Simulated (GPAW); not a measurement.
Input and output of a relaxation of cell and atoms for BiSb (R3m, 2 atoms in the cell) (GPAW).

Method of the run: PBEsol, GPAW PAW datasets PBEsol (made by gpaw-setup) (plane waves; GPAW).

The change in words: atoms on their sites; ecut: 550 eV → 660 eV; convergence.density: default → 1e-05 e/electron; optimizer: default → BFGS; fmax: default → 0.02 eV/Å. Reference geometry:
```yaml
crystal:
  lattice:
    - [2.21516, 1.27893, 3.95527]
    - [-2.21516, 1.27893, 3.95527]
    - [0.00000, -2.55785, 3.95527]
  atoms:
    - { symbol: Sb, position: [0.77224, 0.77224, 0.77224] }
    - { symbol: Bi, position: [0.23196, 0.23196, 0.23196] }
```

Reference input (self-consistent single point, DFT PBEsol, plane waves, GPAW PAW datasets PBEsol (made by gpaw-setup)): mode = pw; ecut = 550 eV; xc = PBEsol; kpts = 3 3 3; mesh shift (steps) = 0 0 0; occupations.name = fermi-dirac; occupations.width = 0.1 eV; nbands = -4; convergence.forces = 0.001 eV/Å; convergence.bands = -2; symmetry.symmorphic = false; symmetry.tolerance = 0.0005. This run's input differs from it in these lines:

```diff
@@ -1,2 +1,4 @@
 from ase import Atoms
+from ase.filters import FrechetCellFilter
+from ase.optimize import BFGS
 from ase.units import GPa
@@ -8,3 +10,3 @@
                     [0.000000, -2.557850, 3.955274]],
-              scaled_positions=[[0.772241, 0.772241, 0.772241],
+              scaled_positions=[[0.768027, 0.768027, 0.768027],
                                 [0.231960, 0.231960, 0.231960]],
@@ -12,3 +14,3 @@
 
-calc = GPAW(mode=PW(550),
+calc = GPAW(mode=PW(660),
             xc='PBEsol',
@@ -17,3 +19,3 @@
             nbands=-4,
-            convergence={'forces': 0.001, 'bands': -2},
+            convergence={'forces': 0.001, 'density': 1e-05, 'bands': -2},
             symmetry={'symmorphic': False, 'tolerance': 0.0005},
@@ -22,2 +24,10 @@
 atoms.calc = calc
+
+target = FrechetCellFilter(atoms)
+
+opt = BFGS(target, logfile='-')
+converged = opt.run(fmax=0.02, steps=40)
+print('Relaxation converged:', converged)
+print('Cell:', atoms.cell.cellpar().round(4))
+print(atoms.get_scaled_positions().round(5))
```

Output, abridged:

```
     iter     time        total  log10-change:
                         energy   eigst   dens  force
iter:   1 --:--:--   -10.031080   +0.75
iter:   2 --:--:--   -10.078250   +0.11  -1.70
iter:   3 --:--:--   -10.077750   -0.85  -1.71
iter:   4 --:--:--   -10.076834c  -1.86  -1.76
iter:   5 --:--:--   -10.077690c  -2.62  -2.17
iter:   6 --:--:--   -10.069301c  -3.15  -2.16
iter:   7 --:--:--   -10.070842c  -3.49  -2.34
iter:   8 --:--:--   -10.070483c  -4.57  -2.70
   [... 6 lines left out ...]
iter:  15 --:--:--   -10.070297c  -6.11  -3.63
iter:  16 --:--:--   -10.070298c  -6.87  -3.98
iter:  17 --:--:--   -10.070297c  -7.00  -4.00
iter:  18 --:--:--   -10.070297c  -6.75  -4.14
iter:  19 --:--:--   -10.070297c  -7.69c -4.20
iter:  20 --:--:--   -10.070297c  -7.73c -4.33
iter:  21 --:--:--   -10.070297c  -8.42c -4.59
iter:  22 --:--:--   -10.070296c  -7.63c -4.66
iter:  23 --:--:--   -10.070296c  -8.45c -5.03c
iter:  24 --:--:--   -10.070296c  -9.02c -5.15c -3.09c
Converged after 24 iterations.

Dipole moment: (-0.000000, -0.000000, -1.269776) |e|*Ang

Energy contributions relative to reference atoms: (reference = -760898.679690)

Kinetic:        +14.247564
Potential:      -14.377190
External:        +0.000000
XC:              -8.648618
Entropy (-ST):   -0.000663
Local:           -1.291721
SIC:             +0.000000
--------------------------
Free energy:    -10.070628
Extrapolated:   -10.070296

Showing only first 2 kpts
 Kpt  Band  Eigenvalues  Occupancy
  0    13      4.62792    1.99999
  0    14      4.62793    1.99999
  0    15      8.16266    0.00000
  0    16      8.77331    0.00000

  1    13      3.58265    2.00000
  1    14      3.65071    2.00000
  1    15      8.15474    0.00000
  1    16      8.39053    0.00000

Fermi level: 5.85495

Gap: 1.433 eV
Transition (v -> c):
   [... lines left out ...]
Direct gap: 1.442 eV
Occupation numbers: Fermi-Dirac:
Atomic positions and initial magnetic moments
Free energy:    -10.075362
Fermi level: 5.91355
Gap: 1.448 eV
Occupation numbers: Fermi-Dirac:
Atomic positions and initial magnetic moments
Free energy:    -10.092776
Fermi level: 6.29984
   [... lines left out ...]
     0.000000     0.000000     0.000002

Forces in eV/Ang:
  0 Sb    0.00000    0.00000   -0.01364
  1 Bi   -0.00000    0.00000    0.01427

BFGS:    6 --:--:--      -10.102137        0.013494
Relaxation converged: True
Cell: [ 4.5489  4.5489  4.5489 59.0545 59.0545 59.0545]
[[0.76743 0.76743 0.76743]
 [0.23254 0.23254 0.23254]]
Energy (eV): -10.101895
Stress (GPa, Voigt): [0.0362 0.0362 0.0003 0.     0.     0.    ]
```

The run converged. GPAW prints stress with tension positive. 

Summary of the result:
| Quantity | Value |
|---|---|
| Free energy E − TS (from the program's reference atoms) | -10.1021 eV |
| Top of the valence band (on the code's own zero) | 5.51 eV |
| Gap on the k-point mesh | 1.48 eV |
| Pressure | -0.02 GPa |
| Largest force (vector length) | 0.014 eV/Å |
| Final cell | a = 4.549 Å, b = 4.549 Å, c = 4.549 Å, α = 59.05°, β = 59.05°, γ = 59.05° |
| Final volume per atom | 32.56 Å³ |
| Relaxation steps | 6 |

The starting cell comes from a database of computed structures (which also holds hypothetical and non-ambient phases and stackings), without a prior relaxation at this level. Its lattice was rescaled by up to half a per cent. Spin-orbit coupling is off, though it is strong in Bi. The 3 × 3 × 3 k-point mesh is coarse and misses the zone-boundary points (L and T) where the valence and conduction bands of Bi–Sb crystals come close or overlap. So the gap in the table is only the spacing of levels on this mesh, not the band gap of the material, and the relaxed cell isn't converged with the mesh either. The relaxation keeps the symmetry of its start, so its end need not be a minimum.

Cost on one core of a shared machine: roughly 2 min.
